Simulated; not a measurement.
Take AlP in the zinc blende structure (space group F-43m, No. 216; a = 5.5073 Å) as the base. Axes: x, y, z lie along the cube axes.

Computed with an electronic-structure code, PBE, PAW, cutoff 420 eV, spin-orbit coupling left out, earlier PAW set.

Strains are applied to the cell and any free atomic positions relax; under biaxial strain the out-of-plane vector relaxes too; under stress the whole cell relaxes.

One change was made to it. Results:

The valley order (the lowest conduction-band minima on the path, energy above the VBM, named in the base's zone) goes from X along ⟨100⟩ 1.63 eV; L along ⟨111⟩ 2.72 eV; Γ 3.09 eV to X along [010] 1.59 eV; X along [001] 1.67 eV; L along [111] 2.68 eV; Γ 3.03 eV; the volume per atom rises by 0.08 Å³ (20.88 Å³ → 20.96 Å³).

Problem. What was done to the base?
(A) strain tensor (xx, yy, zz, yz, xz, xy) = (+0.90, −1.13, −1.12, −1.46, +0.81, +0.42) %
(B) tensor shear ε_yz = −0.69 %
(C) biaxial strain −2.70 %, plane normal [001], relaxed out of plane
(D) uniaxial stress, 1 GPa tension along z

Solution. D, uniaxial stress, 1 GPa tension along z. For comparison, the valley order in the other runs: biaxial strain −2.70 %, plane normal [001], relaxed out of plane gives X along [010] 1.39 eV; X along [001] 1.68 eV; L along [111] 2.65 eV; strain tensor (xx, yy, zz, yz, xz, xy) = (+0.90, −1.13, −1.12, −1.46, +0.81, +0.42) % gives X along [010] 1.37 eV; X along [001] 1.38 eV; X along [100] 1.45 eV; L along [1-1-1] 2.36 eV; Γ 2.96 eV; tensor shear ε_yz = −0.69 % gives X along [100] 1.57 eV; X along [001] 1.58 eV; L along [111] 2.61 eV; L along [1-11] 2.72 eV; Γ 3.02 eV.

The levels and masses belong to the bands next to the band gap. Stability under load was not tested beyond the relaxation.
